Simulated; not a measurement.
Base system: CdTe in the wurtzite structure (space group P6_3mc, No. 186; a cell from a computed database, its experimental status unchecked).

```yaml
crystal:
  lattice:
    - [4.58258, 0.00000, 0.00000]
    - [-2.29129, 3.96863, 0.00000]
    - [0.00000, 0.00000, 7.51562]
  atoms:
    - { symbol: Cd, position: [0.33333, 0.66667, 0.00027] }
    - { symbol: Cd, position: [0.66667, 0.33333, 0.50027] }
    - { symbol: Te, position: [0.33333, 0.66667, 0.37473] }
    - { symbol: Te, position: [0.66667, 0.33333, 0.87473] }
```

Computed with PBEsol, no spin-orbit coupling.

Its conduction minimum is a single valley at Γ with mass 0.059 mₑ.

Now apply this change: electron doping at 1.5×10^21 cm⁻³ (0.205 per cell), with a uniform compensating background at fixed cell and a 300 K Fermi–Dirac width.

Problem. Where would a parabolic band put the Fermi level, and where does the calculation put it?

Solution. k_F = (3π²n)^(1/3) = 0.354 Å⁻¹, so ħ²k_F²/2m = 8.1 eV above the band edge at zero temperature. The calculation gives 1.40 eV (to 0.05 eV): the band is strongly non-parabolic or higher valleys fill at this density.

Charged cell with a jellium background: band edges are those of the host's band count, energies are not comparable with the neutral cell, and many-body gap narrowing is missing. Spin-orbit coupling, missing from the scalar runs, can matter with Te. The levels and masses belong to the bands next to the band gap. Masses are band curvatures over ±0.01 Å⁻¹ around the edge. No phonon test of stability was made. This is not the structure that CdTe has at room temperature and ambient pressure.
